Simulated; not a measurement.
Starting geometry of a relaxation of a model of amorphous Al₅₆O₈₄, as a machine-learned potential (CHGNet) and a short ab initio anneal left it, thermal displacements included (the thermostat lags, so the frame can be far hotter than the set 300 K). It is a model cell: composition and starting density were chosen by hand, and all elements were melted together.

```
Al2O3
1.0
   11.54968     0.00000     0.00000
    0.00000    11.54968     0.00000
    0.00000     0.00000    11.54968
Al O
56 84
Direct
  0.48414   0.58173   0.81869
  0.21410   0.47430   0.94420
  0.12822   0.86587   0.43776
  0.15837   0.23574   0.97435
  0.48907   0.04372   0.94661
  0.97909   0.88107   0.23309
  0.30775   0.26215   0.57102
  0.32065   0.19757   0.79660
  0.29794   0.25277   0.31451
  0.69106   0.32388   0.30207
  0.74781   0.00206   0.21697
  0.56440   0.16700   0.19012
  0.91321   0.63331   0.53299
  0.79162   0.80665   0.02846
  0.18208   0.73029   0.87393
  0.72393   0.55326   0.71839
  0.35841   0.85830   0.39963
  0.55405   0.01812   0.69269
  0.84267   0.88015   0.45071
  0.62938   0.58287   0.11101
  0.40538   0.32964   0.06034
  0.81793   0.21179   0.07433
  0.72589   0.03646   0.87789
  0.01765   0.44141   0.70728
  0.80072   0.37155   0.56994
  0.95066   0.66048   0.82331
  0.85995   0.47233   0.96855
  0.58277   0.77979   0.94184
  0.23262   0.67580   0.25821
  0.39360   0.58675   0.07898
  0.05313   0.89301   0.70959
  0.01065   0.55046   0.34449
  0.48462   0.65498   0.34038
  0.71088   0.56939   0.36987
  0.50700   0.48274   0.55510
  0.83227   0.28261   0.78563
  0.88059   0.06889   0.66074
  0.82320   0.16952   0.43510
  0.27194   0.53439   0.72346
  0.27827   0.98864   0.62968
  0.57304   0.27502   0.68490
  0.13611   0.65236   0.59992
  0.02555   0.65071   0.09018
  0.52477   0.11996   0.44584
  0.99248   0.15900   0.27770
  0.75474   0.80513   0.67613
  0.65952   0.39007   0.94558
  0.02713   0.38720   0.15466
  0.50508   0.79861   0.62422
  0.28629   0.48050   0.44901
  0.16829   0.06266   0.16623
  0.60109   0.85986   0.33523
  0.34092   0.85502   0.07327
  0.22210   0.00214   0.89944
  0.09003   0.18721   0.68645
  0.07199   0.31394   0.45478
  0.16713   0.19907   0.23746
  0.83323   0.22159   0.59985
  0.21048   0.52304   0.58650
  0.82774   0.11289   0.80152
  0.42688   0.95149   0.66216
  0.87010   0.90087   0.72410
  0.75645   0.55180   0.57017
  0.04033   0.02204   0.24062
  0.02148   0.38359   0.31430
  0.24289   0.85906   0.95557
  0.83703   0.10870   0.29512
  0.62852   0.37534   0.57051
  0.52020   0.15587   0.03280
  0.85743   0.87586   0.15095
  0.45887   0.79553   0.28932
  0.15226   0.44327   0.79433
  0.75637   0.08414   0.02307
  0.94968   0.52101   0.84914
  0.73352   0.49955   0.02822
  0.09658   0.82038   0.57964
  0.78342   0.68639   0.77024
  0.10475   0.38006   0.02308
  0.21164   0.79784   0.33913
  0.64564   0.26609   0.80970
  0.53106   0.72957   0.76413
  0.15864   0.27531   0.56998
  0.14650   0.08607   0.01207
  0.27765   0.13410   0.65889
  0.53358   0.37716   0.02406
  0.25370   0.95236   0.48653
  0.57921   0.13826   0.60753
  0.67635   0.47695   0.26691
  0.16090   0.18415   0.81832
  0.75228   0.89832   0.33084
  0.96639   0.40065   0.55443
  0.29812   0.98846   0.15771
  0.50649   0.63758   0.96919
  0.16225   0.61829   0.98065
  0.80686   0.41589   0.72934
  0.42612   0.26014   0.22298
  0.95481   0.24804   0.15030
  0.47247   0.87880   0.00104
  0.64229   0.70363   0.31217
  0.59627   0.01322   0.19482
  0.03451   0.05197   0.66201
  0.81256   0.32412   0.95182
  0.30287   0.28747   0.95639
  0.98309   0.87392   0.38920
  0.38079   0.39156   0.51237
  0.21715   0.67300   0.73636
  0.36529   0.17990   0.44944
  0.18535   0.94395   0.75558
  0.42724   0.76522   0.50807
  0.98508   0.29539   0.75753
  0.31007   0.46238   0.08000
  0.62135   0.50057   0.83214
  0.86215   0.58413   0.37661
  0.00301   0.60019   0.67367
  0.48917   0.58078   0.19137
  0.63213   0.88749   0.63028
  0.40102   0.29891   0.70653
  0.04709   0.64681   0.46307
  0.10619   0.56965   0.22961
  0.20380   0.36460   0.40018
  0.35853   0.07838   0.87207
  0.31313   0.71741   0.11926
  0.32586   0.59855   0.36406
  0.06639   0.77325   0.16736
  0.69327   0.25446   0.15676
  0.34852   0.53247   0.85919
  0.51858   0.96463   0.41553
  0.94169   0.50053   0.10109
  0.05216   0.77963   0.82177
  0.43195   0.54735   0.66726
  0.89789   0.70204   0.98411
  0.82590   0.75706   0.53069
  0.58438   0.03682   0.82894
  0.71943   0.87676   0.90336
  0.67313   0.73331   0.06766
  0.62448   0.19385   0.35414
  0.55968   0.56304   0.43958
  0.98447   0.19121   0.42855
  0.78252   0.33348   0.42412
  0.82446   0.02106   0.51002
```

Method: PBE, scalar-relativistic without spin-orbit coupling (plane waves to 420 eV, PAW). Sampling: the zone centre alone; Fermi-Dirac width 0.02 eV; no spin polarisation. The cell may change its volume and shape.

Bonds are counted up to Al-Al 2.66 Å, Al-O 2.44 Å, O-O 1.58 Å. Two cations that share two anions don't count as bonded, nor two that share one unless they lie closer than Al-Al 2.59 Å.

Q: What does the relaxation do?

A: The energy falls by 152 meV/atom in 18 steps, and the largest force component goes from 4.79 to 0.012 eV/Å. The run converged. The volume changes by +0.5 %, to 1548.9 Å³ (the energy change holds a step of up to some meV/atom where a fresh plane-wave basis is taken at the new cell). Stress components of up to 0.0 GPa stay. Mean coordination at one set of cut-offs (metal atoms count anions alone where O, N, F or Cl are present): Al 4.59 to 4.55, O 3.06 to 3.04.

Q: Which 6 atoms move most, and how (Å, apart from the cell's own change and a common shift)?

A: 
```
atom     dx     dy     dz
----  -----  -----  -----
O130   0.48   0.67  -0.20
Al53   0.36  -0.04   0.59
O96   -0.46   0.35  -0.21
O136  -0.52   0.14  -0.24
Al47  -0.37   0.12  -0.38
O73    0.38  -0.18   0.29
```
